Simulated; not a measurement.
Take Nb in the bcc (W type) structure (space group Im-3m, No. 229; relaxed with 0.1 eV smearing) as the base.

```
Nb
1.0
   -1.62421     1.62421     1.62421
    1.62421    -1.62421     1.62421
    1.62421     1.62421    -1.62421
Nb
1
Direct
  0.00000   0.00000   0.00000
```

Cartesian axes are those of the cell as printed.

Computed with LDA, PAW, 420 eV (no SOC).

For the base:

* **Shortest interatomic distance**: 2.813 Å

Now apply this change: a pure shear with ε_xy = ε_yx = 0.0029, atoms relaxed at fixed cell.

How does this affect the shortest interatomic distance, stress and energy relative to the base?

The shortest interatomic distance drops by 0.005 Å (2.813 Å → 2.808 Å); the stress (xx, yy, zz, yz, xz, xy; compression positive) amounts to (0.00, 0.00, 0.01, 0.00, 0.00, -0.06) GPa; the energy stays essentially unchanged.

The sheared cell carries an imposed strain; the base is relaxed. Stability against distortions was not tested. All final runs are without spin polarisation.
